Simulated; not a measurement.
**Computed paths: interstitial Li in zinc-blende GaP, charge state +1**

System: interstitial Li in zinc-blende GaP (charge state +1). Level of theory: PBE, PAW (plane waves to 420 eV).

Settings: 64 host sites, the relaxed PBE lattice, one k-point at (0.250, 0.250, 0.250), smearing 0.01 eV, spin-restricted, no image-charge correction. Energies are static. The charge state is imposed; whether it is stable for some Fermi level was not computed. Sites that were not tried may lie lower.

Barriers: single points on a 2×2×2 k-point mesh shifted by half a step at the bands' geometries.

| Route | Start site over the lowest site run (eV) | Hop (Å) | Forward barrier (eV) | Backward barrier (eV) | Neighbours at the start | Neighbours at the saddle | Saddle order | Forward, on the band's own sampling (eV) |
|---|---|---|---|---|---|---|---|---|
| a direct jump of one Li atom | 0.00 | 2.39 | 0.58 | 0.36 | 3 Ga at 2.80, 3 Ga at 2.82; 3 P at 2.41, P at 2.45 Å | 2 Ga at 2.45, Ga at 2.45; 2 P at 2.34, P at 2.34 Å | inconclusive, on a symmetry element | 0.60 |

Paths come from climbing-image nudged elastic band runs.  A band can be held on a symmetry element, so unchecked saddle points there may be too high.
